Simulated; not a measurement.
Model: beta-cristobalite SiO2(100) with geminal silanols, 2x2 cell, lowest Si atoms H-capped and held; cell 10.3 x 10.3 Å; in-plane lattice constant set by hand; about 5 Å thick over the host's atoms, 20 atoms held. The numbers are results of PBE-D3(BJ) (plane waves to 420 eV, PAW), not measurements. k mesh 1 x 1 x 1. The slab states were run without spin polarisation. Slab thickness, cell and mesh are as stated and are not converged limits. Barriers come from a climbing-image nudged elastic band between relaxed ends, or a saddle search from its top (force threshold 0.05 eV/Å), without zero-point or thermal terms. A partial Hessian shows a single imaginary mode at the top, within the atoms moved. The ends were relaxed from one prepared geometry each.

Step: the surface fragment of TMG exchanges a second ligand with a neighbouring O-H group, starting from the surface left by an earlier step (TMG exchanges a ligand with a surface O-H group and alkane forms), after CH4 has left.

Start:

```csv
atom,x (Å),y (Å),z (Å)
Si(1),0.345,5.454,5.717
O(14),-0.274,4.238,4.811
O(15),0.541,6.834,4.884
O(40),1.900,5.018,6.181
H(41),2.129,4.085,6.039
O(42),-0.559,5.679,7.042
O(50),4.867,5.719,7.088
Ga(a0),3.183,5.741,7.891
C(a1),2.944,4.175,9.037
H(a2),1.890,4.043,9.308
H(a3),3.303,3.275,8.521
H(a4),3.531,4.289,9.958
C(a5),2.488,7.583,7.844
H(a6),2.975,8.209,8.601
H(a7),2.728,7.974,6.846
H(a8),1.403,7.577,8.014
```

End:

| atom | x (Å) | y (Å) | z (Å) |
|---|---|---|---|
| Si(1) | 0.414 | 5.439 | 5.748 |
| O(14) | -0.271 | 4.240 | 4.838 |
| O(15) | 0.506 | 6.836 | 4.892 |
| O(40) | 1.928 | 5.046 | 6.178 |
| H(41) | 2.031 | 3.754 | 8.700 |
| O(42) | -0.510 | 5.673 | 7.080 |
| O(50) | 4.754 | 5.735 | 7.039 |
| Ga(a0) | 2.984 | 5.948 | 7.334 |
| C(a1) | 2.996 | 3.336 | 9.017 |
| H(a2) | 2.857 | 2.839 | 9.984 |
| H(a3) | 3.347 | 2.619 | 8.267 |
| H(a4) | 3.756 | 4.120 | 9.146 |
| C(a5) | 2.372 | 7.222 | 8.667 |
| H(a6) | 2.657 | 6.878 | 9.667 |
| H(a7) | 2.856 | 8.188 | 8.479 |
| H(a8) | 1.282 | 7.309 | 8.607 |

Question: Give the geometry at the top of the path.

Answer: 
```
atom    x (Å)  y (Å)  z (Å)
------  -----  -----  -----
Si(1)    0.39   5.42   5.73
O(14)   -0.28   4.19   4.86
O(15)    0.57   6.77   4.82
O(40)    1.89   4.99   6.23
H(41)    2.14   4.28   7.22
O(42)   -0.56   5.72   7.03
O(50)    4.87   5.73   7.07
Ga(a0)   3.13   5.79   7.62
C(a1)    2.73   3.84   8.44
H(a2)    1.80   3.65   8.99
H(a3)    3.11   2.92   7.97
H(a4)    3.49   4.10   9.20
C(a5)    2.48   7.45   8.43
H(a6)    2.71   7.48   9.50
H(a7)    3.00   8.29   7.94
H(a8)    1.40   7.51   8.30
```
It lies 0.93 eV over the start.

Here TMG is trimethylgallium. The cristobalite slab is an idealised model of a hydroxylated silica surface, not a relaxed bulk phase.
